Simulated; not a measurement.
Phonons of AgBr (rock salt, Fm-3m) at temperature

Method: the stochastic self-consistent harmonic approximation in a 3×3×3 supercell, PBEsol density-functional theory (plane waves, PAW). The cell is fixed at its relaxed static size. Melting and transitions to other phases are not modelled. An odd repeat of the supercell leaves out some zone-boundary points, where instabilities often lie. Frequencies in cm⁻¹ at q = (0.00, 0.00, 0.00) (fractions of the primitive reciprocal vectors), each column in ascending order, rows equal in every column written once; i marks an imaginary mode. The auxiliary (Gaussian) frequencies are positive by construction; the free-energy Hessian decides stability. At Γ the LO-TO splitting is left out.

```
harmonic  Gaussian 300 K  Hessian 300 K  Gaussian 600 K  Hessian 600 K
--------  --------------  -------------  --------------  -------------
87                    98             80             105             78
```

```yaml
pressure at 300 K in this cell: 1.13 ± 0.01 GPa
pressure at 600 K in this cell: 1.95 ± 0.03 GPa
pressure near 300 K by path-integral sampling of the fitted surface: 1.43 GPa (marked doubtful by the run)
static_pressure: 0.03 GPa
```

Over all wave vectors of the supercell the softest harmonic mode is 27 cm⁻¹ at q = (0.00, 0.33, 0.33); the softest of the Hessian is 22 cm⁻¹ at q = (0.00, 0.33, 0.33) at 300 K (error under 1; the run's verdict: stable), 19 cm⁻¹ at q = (0.00, 0.33, 0.33) at 600 K (error under 1; the run's verdict: stable).

The program is a code for electronic structure.
